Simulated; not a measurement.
Defect: interstitial Sb in zinc-blende AlSb, charge state -1. The step: a concerted move, in which Sb travels most (a rearrangement that moves the defect's centre by under 1 Å); the atom moves 2.20 Å along (0.25, 0.00, 0.25) of the unit cell; the moving atom starts with neighbours Al at 2.56, 2 Al at 2.81; Sb at 2.87, Sb at 3.22 Å and ends with Al at 2.56, Al at 2.78, Al at 2.79; Sb at 2.90, Sb at 3.20 Å. DFT values are from the program (plane-wave PAW, 420 eV unless said) in a cell of 64 host sites, spin-restricted, static, with no finite-size correction. The charge state is imposed; whether it is stable for some Fermi level was not computed. Sites that were not tried may lie lower. For the PBE band: the saddle point's order was not checked. One k-point is too few for a converged barrier here, as the two PBE rows show, so the r2SCAN value should be compared only with the PBE one at the same k-point and not be taken as a converged barrier.

```
Level                                                                    Forward barrier (eV)  Cost of the band or of the saddle's single point
-----------------------------------------------------------------------  --------------------  ------------------------------------------------
PBE, one k-point at (0.250, 0.250, 0.250), band relaxed                                  0.29                     around 2.1 core-hours (rough)
PBE, a 2×2×2 k-point mesh shifted by half a step, same geometries                        0.53                     around 7 core-minutes (rough)
r2SCAN at 500 eV, one k-point at (0.250, 0.250, 0.250), same geometries                   [?]                     around 4 core-minutes (rough)
```

Q: Fill in the missing entries.

A: 
- r2SCAN at 500 eV, one k-point at (0.250, 0.250, 0.250), same geometries, Forward barrier (eV): 0.30

The program is a code for electronic structure.
